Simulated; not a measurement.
Reference: SrO (Fm-3m), r2SCAN, rigid bands (plane waves, PAW, scalar-relativistic); axes and stresses refer to this cell.

```yaml
crystal:
  lattice:
    - [0.00000, 2.56121, 2.56121]
    - [2.56121, 0.00000, 2.56121]
    - [2.56121, 2.56121, 0.00000]
  atoms:
    - { symbol: Sr, position: [0.00000, 0.00000, 0.00000] }
    - { symbol: O, position: [0.50000, 0.50000, 0.50000] }
```

The hole conductivity mass comes out as 1.39 mₑ. The electron conductivity mass is 0.51 mₑ and the Seebeck coefficient, p-type 1e19 cm⁻³ is 542 μV/K.

| Change | hole conductivity mass | electron conductivity mass | Seebeck coefficient, p-type 1e19 cm⁻³ |
|---|---|---|---|
| biaxial stress in (001) of -3.6 GPa (compression positive) | 1.13 mₑ | 0.53 mₑ | 485 μV/K |
| biaxial stress in (001) of 1.8 GPa (compression positive) | (withheld) | 0.51 mₑ | 547 μV/K |
| biaxial stress in (111) of -3.6 GPa (compression positive) | 1.64 mₑ | (withheld) | 483 μV/K |
| uniaxial stress along [001] of -5.4 GPa (compression positive) | 1.25 mₑ | 0.52 mₑ | 514 μV/K |
| uniaxial stress along [001] of -9 GPa (compression positive) | 1.23 mₑ | 0.54 mₑ | 522 μV/K |
| uniaxial stress along [001] of 9 GPa (compression positive) | 1.04 mₑ | (withheld) | 498 μV/K |

Q: Fill in the missing entries.

A: 
- biaxial stress in (001) of 1.8 GPa (compression positive), hole conductivity mass: 1.29 mₑ
- biaxial stress in (111) of -3.6 GPa (compression positive), electron conductivity mass: 0.52 mₑ
- uniaxial stress along [001] of 9 GPa (compression positive), electron conductivity mass: 0.51 mₑ

Masses are for dilute carriers at 300 K, harmonic means over directions unless an axis is named. Seebeck coefficients are for the stated density at 300 K, with one relaxation time for all states and whether or not that doping can be reached. Spin-orbit coupling is left out unless a row names it. Cells, the reference included, were relaxed with PBEsol, and stresses are the targets of that relaxation; r2SCAN serves for the bands alone.  The structure type is held under load, also where the real crystal would transform.
